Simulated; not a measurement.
**LiF under load (space group I4/mmm): band-edge transport data**

Data:

```yaml
crystal:
  lattice:
    - [0.00000, 2.04340, 1.97681]
    - [2.04340, 0.00000, 1.97681]
    - [2.04340, 2.04340, 0.00000]
  atoms:
    - { symbol: Li, position: [0.00000, 0.00000, 0.00000] }
    - { symbol: F, position: [0.50000, 0.50000, 0.50000] }
```

Method: PBE, rigid bands (plane waves, PAW, scalar-relativistic). Condition of this run: biaxial stress in (001) of -2.4 GPa (compression positive) (the target of the relaxation). Geometry: cell and atoms relaxed with PBEsol, then loaded as said.

| Item | Result |
|---|---|
| band gap | 8.97 eV |
| electron conductivity mass (300 K, dilute) | 0.89 mₑ |
| hole conductivity mass (300 K, dilute) | 3.7 (x), 3.7 (y), 3.8 (z) mₑ |
| effective density of states N_c (300 K) | 2.2e19 cm⁻³ |
| effective density of states N_v (300 K) | 1.1e21 cm⁻³ |
| density-of-states mass, electrons | 0.90 mₑ |
| density-of-states mass, holes | 12.6 mₑ |
| Seebeck coefficient, n-type 1e19 cm⁻³, 300 K | -282 μV/K |
| best n-type power factor at 300 K for τ = 10 fs (best axis; densities from 1e16 to 1e21 cm⁻³ tried, whether or not they can be reached) | 3.9 μW/(cm·K²) at 1e20 cm⁻³ |
| Seebeck coefficient, p-type 1e19 cm⁻³, 300 K | 639 μV/K |

Rigid bands; masses and Seebeck coefficients take one relaxation time τ for all states and one kind of carrier; polarons and phonon drag are left out. Spin-orbit coupling is left out. Geometry: cell and atoms relaxed with PBEsol.
